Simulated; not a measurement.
Al2Cu: x(Pt) = 0.75, 12 atoms, P422

The parent structure is Al2Cu (space group I4/mcm, No. 140; a = 6.060 Å, c = 4.875 Å).

The other end (x = 1) is Al2Pt (space group I4/mcm, No. 140; a hypothetical phase, not in the database extracts checked): 16.43 Å³/atom, gap zero; this end may not be an ambient phase.

Now apply this change: a fraction x = 0.75 of the Cu sites is given to Pt, ordered in a cell of 12 atoms (starting symmetry P422) and fully relaxed.

Level of theory: PBE, scalar-relativistic without spin-orbit coupling. k-mesh 8×8×9 (Γ-centred); smearing 0.05 eV (Fermi–Dirac), for the changed cell.

```json
[
 {"quantity": "volume per atom", "base": "14.92 Å³", "changed": "16.13 Å³", "shift": "+1.21 Å³"},
 {"quantity": "band gap", "base": "zero", "changed": "zero", "shift": "–"},
 {"quantity": "mixing energy (to 0.01 eV only: unlike meshes or grids) (against an end that may be hypothetical)", "base": "–", "changed": "0.00 eV/atom", "shift": "–"},
 {"quantity": "deviation of the volume from the linear (Vegard-type) interpolation", "base": "–", "changed": "+0.5 %", "shift": "–"}
]
```

Final structure:

```
CELL_PARAMETERS angstrom
      6.09110     0.00000     0.00000
      0.00000     6.09110     0.00000
      0.00000     0.00000     5.21599
ATOMIC_POSITIONS crystal
  Al 0.15882 0.65796 0.25189
  Al 0.65796 0.15882 0.74811
  Al 0.15882 0.34204 0.74811
  Al 0.65796 0.84118 0.25189
  Al 0.34204 0.15882 0.25189
  Al 0.84118 0.65796 0.74811
  Al 0.34204 0.84118 0.74811
  Al 0.84118 0.34204 0.25189
  Pt 0.00000 0.00000 0.50000
  Pt 0.50000 0.50000 0.00000
  Pt 0.00000 0.00000 0.00000
  Cu 0.50000 0.50000 0.50000
```

Each cell is one ordered arrangement of few atoms, which overstates ordering effects compared with a random alloy. Stability against distortions was not tested. The final runs are not spin-polarised. Al8CuPt3 has a high density of states at the Fermi level and may be magnetic at this level.
